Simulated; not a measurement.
## By hand: formation energy of MgSe (zinc blende, F-43m) from the elements

Consider the formation energy of MgSe (zinc blende, F-43m) from the elements. Reaction: Se (P3₁21) + Mg (hcp) → MgSe (zinc blende). The sign is products less reactants. The value is per atom of the solid.

MgSe (zinc blende, F-43m), 2 atoms in the cell; this is a cell whose start was taken from, or built on, an entry of a structure database, and that this text hasn't matched to a measured one. Conventional cell: a = b = c = 5.915 Å, α = β = γ = 90.00°.

The program with PAW potentials; structures come from PBE+D3(BJ) relaxations, nuclei static, no net charge. The program runs with its default PAW set. Other levels take these structures. The lattices are those relaxed with PBE+D3(BJ), so at other levels the solids can be strained, which adds to the spread.

Total energies of the cells in eV, at zero smearing width. They compare only within one column; the weights balance every element.

```tsv
cell	atoms	weight	PBE+D3(BJ)	PBEsol
MgSe (zinc blende)	2	+3	-7395.95209	-7338.68280
Se (P3₁21)	3	−1	-16408.21898	-16272.61948
Mg (hcp)	2	−3/2	-3848.18914	-3824.09632
```

PBE+D3(BJ): 3 × (-7395.95209) − (-16408.21898) − 3/2 × (-3848.18914) = -7.354 eV; dividing by 6 atoms gives -1.23 eV/atom.

PBEsol: 3 × (-7338.68280) − (-16272.61948) − 3/2 × (-3824.09632) = -7.284 eV; dividing by 6 atoms gives -1.21 eV/atom.

What follows from the PBE+D3(BJ) value: A formula unit of MgSe has 2 atoms, so it forms with -1.2256 × 2 = -2.451 eV, or -236.5 kJ/mol at 96.485 kJ/mol per eV.
